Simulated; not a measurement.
# TiO$_{2}$ (space group Pbcn, No. 60; a cell from a computed database, its experimental status unchecked)

TiO2 is taken in the orthorhombic space group Pbcn (No. 60), Pearson symbol oP12. Lattice parameters: a = 4.538 Å, b = 5.495 Å, c = 4.879 Å, α = 90.00°, β = 90.00°, γ = 90.00°. Ti on 4c sees 4 O at 1.867–1.945 Å and 2 O at 2.086 Å. O on 8d is coordinated by 2 Ti at 1.867–1.945 Å and 1 Ti at 2.086 Å (trigonal planar). (Neighbours: up to the widest gap in distance over summed covalent radii, below 1.35, at either atom; cation-cation and far metal-metal contacts left out.)

Level of theory: Kohn–Sham DFT with the PBEsol functional, run with PAW and 420 eV plane waves, scalar-relativistic without spin-orbit coupling. Settings: 6×5×6 k-points, 0.05 eV Fermi–Dirac smearing.

* **Volume per atom**: 10.14 Å³
* **Density**: 4.36 g/cm³
* **Band gap**: 2.66 eV (uncertain: the edges found on the path are not clean extrema)
* **Total energy**: -1199.942 eV/atom (σ→0; compares only within this code and set-up)

No phonon test of stability was made. All final runs are without spin polarisation. This is not the structure that TiO2 has at room temperature and ambient pressure.
